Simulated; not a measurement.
# KI: response to strain

The parent structure is KI in the rock salt structure (space group Fm-3m, No. 225; a = 7.006 Å). Axes: x, y, z lie along the cube axes.

Strains are applied to the cell and any free atomic positions relax; under biaxial strain the out-of-plane vector relaxes too.

Calculations: unnamed code, PBEsol, PAW, cutoff 420 eV, without spin-orbit coupling.

Notes on the quantities. energy relative to the base: free energy F; in-plane stress: mean in-plane stress (compression positive).

```json
[
 {"change": "base", "energy relative to the base": "0 meV/atom", "electron mass": "0.32 mₑ (at Γ)", "in-plane stress": "–"},
 {"change": "biaxial strain −3.00 %, plane normal [001], relaxed out of plane", "energy relative to the base": "+9.1 meV/atom", "electron mass": "0.29 mₑ out of plane, 0.32 mₑ in plane (at Γ)", "in-plane stress": "(withheld)"},
 {"change": "biaxial strain −2.50 %, plane normal [001], relaxed out of plane", "energy relative to the base": "(withheld)", "electron mass": "0.30 mₑ out of plane, 0.32 mₑ in plane (at Γ)", "in-plane stress": "+1.0 GPa"},
 {"change": "biaxial strain −1.50 %, plane normal [001], relaxed out of plane", "energy relative to the base": "(withheld)", "electron mass": "–", "in-plane stress": "(withheld)"},
 {"change": "biaxial strain −1.00 %, plane normal [001], relaxed out of plane", "energy relative to the base": "+0.9 meV/atom", "electron mass": "0.32 mₑ (at Γ)", "in-plane stress": "+0.4 GPa"},
 {"change": "biaxial strain +1.00 %, plane normal [001], relaxed out of plane", "energy relative to the base": "+0.8 meV/atom", "electron mass": "0.32 mₑ (at Γ)", "in-plane stress": "-0.3 GPa"},
 {"change": "biaxial strain +1.50 %, plane normal [001], relaxed out of plane", "energy relative to the base": "+1.8 meV/atom", "electron mass": "0.32 mₑ (at Γ)", "in-plane stress": "-0.4 GPa"},
 {"change": "biaxial strain +2.00 %, plane normal [001], relaxed out of plane", "energy relative to the base": "+3.1 meV/atom", "electron mass": "–", "in-plane stress": "-0.5 GPa"},
 {"change": "biaxial strain +2.50 %, plane normal [001], relaxed out of plane", "energy relative to the base": "+4.8 meV/atom", "electron mass": "0.34 mₑ out of plane, 0.32 mₑ in plane (at Γ)", "in-plane stress": "-0.7 GPa"},
 {"change": "biaxial strain +3.00 %, plane normal [001], relaxed out of plane", "energy relative to the base": "+6.7 meV/atom", "electron mass": "0.34 mₑ out of plane, 0.32 mₑ in plane (at Γ)", "in-plane stress": "-0.8 GPa"}
]
```

### Question
Complete the table.

### Answer

- biaxial strain −3.00 %, plane normal [001], relaxed out of plane, in-plane stress: +1.2 GPa
- biaxial strain −2.50 %, plane normal [001], relaxed out of plane, energy relative to the base: +6.2 meV/atom
- biaxial strain −1.50 %, plane normal [001], relaxed out of plane, energy relative to the base: +2.1 meV/atom
- biaxial strain −1.50 %, plane normal [001], relaxed out of plane, in-plane stress: +0.6 GPa

Spin-orbit coupling, missing from the scalar runs, can matter with I. The levels and masses belong to the bands next to the band gap. Masses are band curvatures over ±0.01 Å⁻¹ around the edge. Stability against distortions was not tested.
